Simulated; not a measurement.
## ZnCu2SnS4 with two functionals, Sn → Sb

Base system: ZnCu$_{2}$SnS$_{4}$ (space group I-4, No. 82; a = 5.4685 Å, c = 10.9351 Å).

(Cell as relaxed with PBE.)

Levels (PAW, earlier PAW set): PBE (420 eV, without spin-orbit coupling); r2SCAN (500 eV, scalar-relativistic without spin-orbit coupling).

Each level relaxes its own structure.

| base | PBE | r2SCAN |
|---|---|---|
| volume per atom | 20.44 Å³ | 19.83 Å³ |
| lattice parameter a | 5.468 Å | 5.414 Å |
| band gap | zero | 0.47 eV |

One thing is altered: full substitution Sn → Sb; the structure is relaxed again.

```
quantity                           PBE   r2SCAN
-----------------------------  -------  -------
band gap                          zero     zero
c/a ratio                        1.989    1.986
shortest interatomic distance  2.303 Å  2.282 Å
```

PBE's c/a ratio lies 0.0036 above r2SCAN's; PBE's shortest interatomic distance lies 0.021 Å above r2SCAN's (0.9 %). Neither level is exact; r2SCAN is the comparison here, not a measurement.

Whether these cells are dynamically stable was not tested. As relaxed here, ZnCu2SbS4 is a hypothetical phase, not in the database extracts checked. The final runs are not spin-polarised. ZnCu2SbS4 has an odd number of electrons per cell, so without spin polarisation its gap is zero with any functional; the two zeros are no test of the levels. Gaps under 0.05 eV, about the width of the smearing, are given as zero. A zero or small gap of ZnCu2SnS4 can be the functional's error rather than a property of the material.
